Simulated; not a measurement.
Consider Mo in the bcc (W type) structure (space group Im-3m, No. 229; a = 3.1612 Å; relaxed with 0.1 eV smearing). Axes: x, y, z lie along the cube axes.

Calculations: PBE (PAW, no spin-orbit coupling), earlier PAW set.

Modification: a pure shear with ε_xy = ε_yx = -0.0269, atoms relaxed at fixed cell.

Task: Predict the stress tensor and what it implies for the stiffness.

Result: Stress of the strained cell less that of the base (GPa, compression positive):
```
    0.5     5.4     0.0
    5.4     0.5     0.0
    0.0     0.0     0.7
```

Then −Δσ/γ with γ = 2ε = -0.0538 gives secant stiffness values (nonlinear terms included at this strain): C66 ≈ 100 GPa.

As a check, the harmonic strain energy −½ V₀ Δσ:ε is 14 meV/atom; the computed energy rise is 14 meV/atom.

No phonon test of stability was made. The final runs are not spin-polarised.
